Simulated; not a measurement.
Terminations of the (100) surface of fcc Ag, measured from the surface 'clean 1x1'. Atoms come from or go to: Ag: fcc Ag, Ga: alpha gallium, In: tetragonal indium, Nb: bcc Nb, Pd: fcc Pd, Pt: fcc Pt, Sc: hcp Sc, Si: silicon, Ti: hcp Ti, W: bcc W, Zr: hcp Zr. ΔE is the energy of forming the row's surface from that one (negative: more stable at these reservoirs); the vacuum level's shift is aligned on the shared bottom. No zero-point or thermal terms. These are constructed structures in small cells; real faces may alloy, dewet or reconstruct in larger ones, and not all known structures of the face are among them. Slabs of about 10 Å with all that they carry, Fermi-Dirac smearing of 0.1 eV. Bottom of the slabs: a bare face, its two planes held. Relaxed from the named starts with such symmetry as they have, on meshes of like density; energies extrapolated to zero smearing; no spin-orbit coupling, no U. Spin-polarised runs, if any, are marked in brackets, and their order is one that fits the cell; the others ran without spin. A dash marks a value that is undefined for that row (no clear gap, or no work function of a gapped slab) or was not read reliably on its mesh.

Computed with PBE (plane waves to 420 eV, PAW).

| surface | atoms added per 1x1 | ΔE per 1x1 (eV) | shift of the vacuum level (eV) | work function (eV) |
|---|---|---|---|---|
| a layer of Ga in place of the second plane | -1 Ag, +1 Ga | 0.01 | -0.06 | 4.20 |
| a pseudomorphic layer of Sc in the host's stacking | +1 Sc | 0.26 | -0.41 | 3.85 |
| a pseudomorphic layer of Pd in the host's stacking | +1 Pd | 0.31 | 0.76 | 5.02 |
| a layer of W in place of the second plane | -1 Ag, +1 W | … | -0.21 | 4.11 |
| a pseudomorphic layer of Zr in the host's stacking | +1 Zr | 0.61 | -0.16 | 4.11 |
| a layer of Nb in place of the second plane | -1 Ag, +1 Nb | 0.71 | -0.40 | 3.85 |
| a pseudomorphic layer of In in the host's stacking | +1 In | … | -0.16 | 4.11 |
| a layer of Pt in place of the second plane | -1 Ag, +1 Pt | 0.12 | 0.09 | 4.39 |
| a layer of Ti in place of the second plane | -1 Ag, +1 Ti | … | -0.31 | 3.83 |
| a layer of Si in place of the second plane | -1 Ag, +1 Si | 0.71 | -0.02 | 4.25 |
| one row in 2 of the top plane missing | -0.5 Ag | 0.10 | -0.13 | 4.15 |
| a pseudomorphic layer of W in the host's stacking | +1 W | … | 0.96 | 5.22 |

Question: Fill in the missing entries.

Answer: 
- a layer of W in place of the second plane, ΔE per 1x1 (eV): 1.90
- a pseudomorphic layer of In in the host's stacking, ΔE per 1x1 (eV): -0.15
- a layer of Ti in place of the second plane, ΔE per 1x1 (eV): 0.18
- a pseudomorphic layer of W in the host's stacking, ΔE per 1x1 (eV): 2.78
